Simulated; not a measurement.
Starting geometry of a relaxation of a model of amorphous IGZO (In10Ga10Zn5O35), as a machine-learned potential (CHGNet) left it. It is a model cell: composition and starting density were chosen by hand, and all elements were melted together.

```
CELL_PARAMETERS angstrom
      9.06835     0.00000     0.00000
      0.00000     9.06835     0.00000
      0.00000     0.00000     9.06835
ATOMIC_POSITIONS crystal
  In 0.66262 0.40380 0.47086
  In 0.23727 0.90864 0.38713
  In 0.04225 0.22191 0.44071
  In 0.49474 0.21666 0.88550
  In 0.55343 0.04454 0.52272
  In 0.68897 0.46990 0.13738
  In 0.36868 0.41921 0.62762
  In 0.01711 0.57312 0.55256
  In 0.36821 0.94309 0.03097
  In 0.87557 0.24977 0.86021
  Ga 0.16477 0.11427 0.74672
  Ga 0.74265 0.06482 0.17203
  Ga 0.90154 0.90551 0.65487
  Ga 0.07731 0.53229 0.21011
  Ga 0.10268 0.15726 0.10829
  Ga 0.39938 0.27061 0.26469
  Ga 0.44522 0.58735 0.95118
  Ga 0.40490 0.62362 0.30239
  Ga 0.29156 0.79625 0.69884
  Ga 0.00746 0.80558 0.00769
  Zn 0.62449 0.73666 0.55801
  Zn 0.79596 0.76984 0.30081
  Zn 0.70315 0.85808 0.91130
  Zn 0.13482 0.47373 0.87209
  Zn 0.75174 0.55708 0.80481
  O  0.11683 0.62712 0.02990
  O  0.13851 0.91989 0.62828
  O  0.88676 0.18756 0.09239
  O  0.21070 0.60119 0.67756
  O  0.10647 0.24688 0.90764
  O  0.13378 0.96593 0.00861
  O  0.17467 0.64315 0.36138
  O  0.43810 0.50005 0.13606
  O  0.93846 0.46614 0.76838
  O  0.67869 0.35214 0.92688
  O  0.84078 0.87018 0.11292
  O  0.18746 0.27098 0.61033
  O  0.64457 0.64795 0.96833
  O  0.87772 0.57147 0.21619
  O  0.41696 0.82974 0.53913
  O  0.88243 0.75608 0.51002
  O  0.34265 0.17673 0.08966
  O  0.90516 0.78983 0.82845
  O  0.06825 0.04374 0.30142
  O  0.36980 0.10984 0.39634
  O  0.37597 0.81438 0.22397
  O  0.37481 0.76310 0.88055
  O  0.59404 0.54513 0.65203
  O  0.70463 0.97955 0.35307
  O  0.40530 0.43236 0.40410
  O  0.36720 0.42060 0.85901
  O  0.56090 0.24988 0.63407
  O  0.60092 0.02729 0.01026
  O  0.61812 0.63006 0.35456
  O  0.94085 0.11087 0.67849
  O  0.13811 0.33527 0.23999
  O  0.68338 0.91405 0.68037
  O  0.89348 0.39229 0.47038
  O  0.62465 0.27751 0.26511
  O  0.35595 0.05000 0.79820
```

The numbers are results of PBE, scalar-relativistic without spin-orbit coupling (plane waves to 420 eV, PAW), not measurements. Sampling: the zone centre alone; Fermi-Dirac width 0.02 eV; no spin polarisation. The cell is held.

Bonds are counted up to In-In 3.12 Å, In-Ga 2.90 Å, In-Zn 2.90 Å, In-O 2.76 Å, Ga-Ga 2.68 Å, Ga-Zn 2.68 Å, Ga-O 2.32 Å, Zn-Zn 2.68 Å, Zn-O 2.26 Å, O-O 1.58 Å. Two cations that share two anions don't count as bonded, nor two that share one unless they lie closer than In-In 3.04 Å, In-Ga 2.82 Å, In-Zn 2.82 Å, Ga-Ga 2.61 Å, Ga-Zn 2.61 Å, Zn-Zn 2.61 Å.

What does the relaxation do?

The energy falls by 2 meV/atom in 7 steps, and the largest force component goes from 0.27 to 0.020 eV/Å. The run converged. Stress components of up to 2.9 GPa stay. Mean coordination at one set of cut-offs (metal atoms count anions alone where O, N, F or Cl are present): In 5.60 to 5.60, Ga 4.50 to 4.50, Zn 4.40 to 4.60, O 3.51 to 3.54.

How do the atoms move (Å, apart from the cell's own change and a common shift)?


| atom | dx | dy | dz |
|---|---|---|---|
| O49 | 0.07 | 0.07 | 0.07 |
| Zn25 | -0.06 | -0.07 | -0.01 |
| O41 | -0.03 | -0.05 | 0.04 |
| O37 | -0.04 | 0.04 | -0.04 |
| O60 | 0.00 | 0.06 | -0.03 |
| In3 | -0.04 | 0.02 | -0.05 |
| O28 | 0.01 | -0.05 | -0.04 |
| O39 | 0.01 | 0.02 | -0.05 |
| O31 | 0.02 | -0.02 | 0.04 |
| Ga11 | -0.01 | 0.03 | -0.04 |
| In5 | -0.01 | -0.02 | 0.04 |
| In4 | -0.01 | 0.02 | 0.05 |
| O32 | -0.03 | -0.04 | 0.02 |
| O43 | 0.02 | 0.03 | 0.03 |
| O33 | 0.00 | 0.05 | -0.01 |
| In7 | 0.01 | -0.05 | -0.01 |
| O38 | -0.03 | 0.00 | -0.04 |
| O40 | -0.01 | -0.04 | -0.03 |
| Ga17 | -0.04 | 0.02 | -0.02 |
| Zn22 | 0.00 | 0.01 | 0.04 |
| O36 | -0.02 | -0.03 | 0.03 |
| In6 | 0.00 | 0.04 | 0.00 |
| O55 | 0.02 | -0.03 | 0.03 |
| O58 | -0.01 | 0.01 | -0.04 |
| Ga20 | 0.00 | -0.02 | 0.04 |
| In2 | 0.01 | 0.04 | 0.00 |
| Ga19 | -0.01 | -0.03 | -0.02 |
| Ga12 | 0.02 | -0.03 | 0.01 |
| Ga16 | 0.03 | -0.01 | 0.02 |
| O59 | 0.00 | 0.03 | -0.02 |
| O56 | -0.01 | -0.02 | -0.03 |
| O47 | 0.01 | 0.03 | -0.02 |
| O34 | -0.03 | 0.01 | 0.00 |
| O29 | 0.01 | -0.03 | 0.01 |
| In8 | 0.00 | -0.02 | 0.02 |
| O46 | -0.03 | 0.01 | 0.00 |
| O54 | 0.00 | 0.02 | -0.02 |
| O26 | 0.03 | -0.01 | 0.00 |
| O45 | 0.03 | 0.01 | 0.01 |
| Zn23 | 0.01 | -0.02 | 0.02 |
| Ga13 | 0.00 | -0.02 | 0.02 |
| In10 | 0.00 | -0.01 | -0.03 |
| O52 | 0.02 | -0.01 | 0.02 |
| O35 | 0.02 | 0.00 | 0.00 |
| Ga18 | 0.01 | 0.02 | 0.01 |
| In9 | 0.02 | 0.01 | 0.00 |
| O30 | 0.00 | 0.02 | -0.02 |
| Zn24 | -0.01 | 0.01 | -0.02 |
| O27 | 0.01 | -0.01 | -0.02 |
| Ga15 | 0.00 | 0.00 | -0.02 |
| O48 | 0.00 | 0.00 | -0.02 |
| O42 | 0.01 | 0.00 | 0.02 |
| Zn21 | 0.02 | -0.01 | 0.01 |
| O57 | 0.00 | -0.01 | 0.01 |
| O50 | 0.01 | 0.01 | 0.01 |
| O44 | -0.01 | 0.00 | 0.01 |
| O51 | -0.02 | 0.00 | -0.01 |
| Ga14 | 0.01 | -0.01 | 0.00 |
| O53 | 0.01 | 0.00 | 0.00 |
| In1 | -0.01 | 0.00 | 0.00 |
